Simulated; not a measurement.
Functionals compared on a Al slab with (111) faces (7 atoms a cell, 7 planes), at the in-plane lattice given, in the program (plane waves, PAW). The structure was relaxed with PBE; the other rows are single points on it. Cutoff 420 eV (500 eV for r2SCAN).

End structure:

```xyz
7
Lattice="2.8560 0.0000 0.0000 1.4280 2.4733 0.0000 0.0000 0.0000 31.0000" Properties=species:S:1:pos:R:3 pbc="T T T"
Al     0.0000     0.0000     7.9952
Al     1.4280     0.8244    10.3474
Al     2.8560     1.6489    12.6594
Al     0.0000     0.0000    14.9956
Al     1.4280     0.8244    17.3319
Al     2.8560     1.6489    19.6439
Al     0.0000     0.0000    21.9961
```

Slab: 7 atoms; k 12x12x1, smearing 0.1 eV, dipole-corrected; all atoms relaxed; start symmetry kept, larger cells not searched; no spin, no spin-orbit, no U. These notes are the PBE run's.

```json
[
 {"functional": "PBE", "work function of the top face (eV)": "4.05", "rough cost of the single point": "–"},
 {"functional": "r2SCAN", "work function of the top face (eV)": "___", "rough cost of the single point": "around 25 core-seconds (rough)"}
]
```

### Question
Complete the blanks.

### Answer

- r2SCAN, work function of the top face (eV): 4.09

The program is a code for electronic structure.
